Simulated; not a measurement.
The reference is CdSe in the zinc blende structure (space group F-43m, No. 216; a = 6.082 Å). Axes: x, y, z lie along the cube axes.

All numbers come from PBEsol (PAW, no SOC).

Perturbation: uniaxial strain ε_zz = +1.55 %, all other strain components held at zero, atoms relaxed at fixed cell.

Predict the stress tensor and what it implies for the stiffness.

Stress of the strained cell less that of the base (GPa, compression positive):
```
  -0.68    0.00    0.00
   0.00   -0.68    0.00
   0.00    0.00   -0.97
```

Then −Δσ_ii/ε with ε = 0.0155 gives secant stiffness values (nonlinear terms included at this strain): C33 ≈ 63 GPa, C13 ≈ 44 GPa and C23 ≈ 44 GPa.

No phonon test of stability was made.
